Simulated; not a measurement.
Cotunnite ZrO₂ (model structure), treated with r²SCAN (plane waves, PAW).

Settings: plane-wave cutoff 500 eV, 10×6×6 k mesh (along the axes of the cell as run), gaussian smearing 0.02 eV, scalar-relativistic PAW data made under PBE.

Cell (relaxed at this level):

```yaml
crystal:
  lattice:
    - [3.34941, 0.00000, 0.00000]
    - [0.00000, 5.57709, 0.00000]
    - [0.00000, 0.00000, 6.49731]
  atoms:
    - { symbol: Zr, position: [0.25000, 0.24781, 0.10866] }
    - { symbol: Zr, position: [0.75000, 0.25219, 0.60866] }
    - { symbol: Zr, position: [0.75000, 0.75219, 0.89134] }
    - { symbol: Zr, position: [0.25000, 0.74781, 0.39134] }
    - { symbol: O, position: [0.25000, 0.36059, 0.42434] }
    - { symbol: O, position: [0.75000, 0.13941, 0.92434] }
    - { symbol: O, position: [0.75000, 0.63941, 0.57566] }
    - { symbol: O, position: [0.25000, 0.86059, 0.07566] }
    - { symbol: O, position: [0.75000, 0.02344, 0.33988] }
    - { symbol: O, position: [0.25000, 0.47656, 0.83988] }
    - { symbol: O, position: [0.25000, 0.97656, 0.66012] }
    - { symbol: O, position: [0.75000, 0.52344, 0.16012] }
```

Task: What does this level give for the band gap?

Result: 
* **band gap**: 3.45 eV (on the SCF k mesh)

Note: the relaxation could raise the start's symmetry but not lower it, so the cell can be a saddle point.

Spin–orbit coupling is not included.

A model structure was made by putting elements into a prototype or built by hand; it is no filed structure, need not be a known phase, and can be a saddle point held by its symmetry.

The program is a quantum-chemistry and plane-wave code.
